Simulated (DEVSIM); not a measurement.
Structure: W/Ta2O5/n-Ge capacitor, at 300 K.

```tsv
layer (left to right)	material	thickness (nm)	Nd (cm⁻³)
1	Ta2O5	11.0	-
2	Ge	1500	1.6e17
```

Metal gate on the left, work function 4.6 eV. Fixed charge at the semiconductor interface 0 cm⁻² (in units of +e); no interface traps.

This is a model device: material constants are rounded textbook-type values typed into the input, and sizes, dopings and lifetimes were drawn at random. Values at 300 K.

```csv
parameter,Ta2O5,Ge
gap (eV),4.4,0.664
affinity (eV),3.3,4
permittivity,24,16
Nc (cm⁻³),-,1.04e19
Nv (cm⁻³),-,6e18
```

Simulated with DEVSIM: 1D Poisson equation in equilibrium, Boltzmann statistics, complete ionisation; no quantum confinement or tunnelling. Metal contacts follow the ideal Schottky-Mott rule: no Fermi-level pinning, no interface dipoles.

Question: Tabulate band edges, carrier densities and field at 0.15 V on the gate.

Answer: Energies count from the Fermi level of the right contact; mesh points crowd at the junctions.

| x (μm) | Ec (eV) | Ev (eV) | n (cm⁻³) | p (cm⁻³) | field (V/cm) |
|---|---|---|---|---|---|
| 0.000 | 1.150 | -3.250 | < 1e2 | < 1e2 | -63000 |
| 0.001180 | 1.143 | -3.257 | < 1e2 | < 1e2 | -63000 |
| 0.003299 | 1.129 | -3.271 | < 1e2 | < 1e2 | -63000 |
| 0.006530 | 1.109 | -3.291 | < 1e2 | < 1e2 | -63000 |
| 0.009803 | 1.088 | -3.312 | < 1e2 | < 1e2 | -63000 |
| 0.01095 | 1.081 | -3.319 | < 1e2 | < 1e2 | -63000 |
| 0.01213 | 0.370 | -0.294 | 6.3e12 | 6.9e13 | -92000 |
| 0.01594 | 0.336 | -0.328 | 2.3e13 | 1.9e13 | -86000 |
| 0.02269 | 0.283 | -0.381 | 1.9e14 | 2.3e12 | -73000 |
| 0.03689 | 0.196 | -0.468 | 5.2e15 | 8.4e10 | -48000 |
| 0.06681 | 0.120 | -0.544 | 1.0e17 | 4.3e9 | -9200 |
| 0.1619 | 0.108 | -0.556 | 1.6e17 | 2.7e9 | ≈ 0 |
| 0.3300 | 0.108 | -0.556 | 1.6e17 | 2.7e9 | ≈ 0 |
| 0.6840 | 0.108 | -0.556 | 1.6e17 | 2.7e9 | ≈ 0 |
| 1.190 | 0.108 | -0.556 | 1.6e17 | 2.7e9 | ≈ 0 |
| 1.354 | 0.108 | -0.556 | 1.6e17 | 2.7e9 | ≈ 0 |
| 1.437 | 0.108 | -0.556 | 1.6e17 | 2.7e9 | ≈ 0 |
| 1.476 | 0.108 | -0.556 | 1.6e17 | 2.7e9 | ≈ 0 |
| 1.499 | 0.108 | -0.556 | 1.6e17 | 2.7e9 | ≈ 0 |
| 1.506 | 0.108 | -0.556 | 1.6e17 | 2.7e9 | ≈ 0 |
| 1.509 | 0.108 | -0.556 | 1.6e17 | 2.7e9 | ≈ 0 |
| 1.511 | 0.108 | -0.556 | 1.6e17 | 2.7e9 | ≈ 0 |
